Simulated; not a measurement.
The reference is Te (space group P3_121, No. 152; a = 4.6235 Å, c = 5.9044 Å; made of chains). Axes: x lies along a and z along c of the hexagonal cell.

The values are results of r2SCAN (plane waves to 500 eV, PAW, spin-orbit coupling left out), earlier PAW set, not measurements.

Before the change:

```
Quantity                                  Value
---------------  ------------------------------
Band gap                                0.54 eV
Volume per atom                        36.44 Å³
Electron mass       0.088, 0.11, 0.11 mₑ (at H)
Gap character    indirect, L–H (80 % along) → H
```

One thing is altered: tensile biaxial strain of 1.64 % in the plane normal to [001], as in epitaxy on a mismatched substrate; the out-of-plane cell vector and the atoms relax.

Problem. Estimate the effect on the band gap.

Solution. The band gap goes up by 0.13 eV, from 0.54 eV to 0.67 eV.

Problem. Estimate the effect on the volume per atom.

Solution. The volume per atom grows by 0.87 Å³ (36.44 Å³ → 37.31 Å³).

Problem. What happens to the electron mass?

Solution. The electron mass (principal values) goes from 0.088, 0.11, 0.11 mₑ (at H) to 0.099, 0.14, 0.14 mₑ (at H).

Spin-orbit coupling, missing from the scalar runs, can matter with Te. Effective masses come from finite differences of ±0.01 Å⁻¹. Stability against distortions was not tested. No dispersion term is included, though the crystal is made of layers, chains or molecules, so its spacings can come out too wide.

The program is a code for electronic structure.
